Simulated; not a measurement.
The reference is NaCl in the rock salt structure (space group Fm-3m, No. 225; a = 5.696 Å). Axes: x, y, z lie along the cube axes.

The values are results of PBE (plane waves to 420 eV, PAW, no spin-orbit coupling), not measurements.

Strains are applied to the cell and any free atomic positions relax.

One change was made to it. Results:

| quantity | base | after |
|---|---|---|
| band gap | 5.00 eV | 5.07 eV |
| energy relative to the base (free energy F) | 0 meV/atom | +1.5 meV/atom |
| shortest interatomic distance | 284.8 pm | 279.1 pm |

### Question
Name the change that was made.
(A) uniaxial strain ε_zz = −2.50 %
(B) uniaxial strain ε_zz = −2.00 %
(C) uniaxial strain ε_zz = +0.50 %
(D) uniaxial strain ε_zz = −3.00 %

### Answer
B, uniaxial strain ε_zz = −2.00 %. For comparison, the shortest interatomic distance in the other runs: uniaxial strain ε_zz = −3.00 % gives 276.2 pm; uniaxial strain ε_zz = +0.50 % gives 284.8 pm; uniaxial strain ε_zz = −2.50 % gives 277.7 pm.

No phonon test of stability was made.

The program is an electronic-structure code.
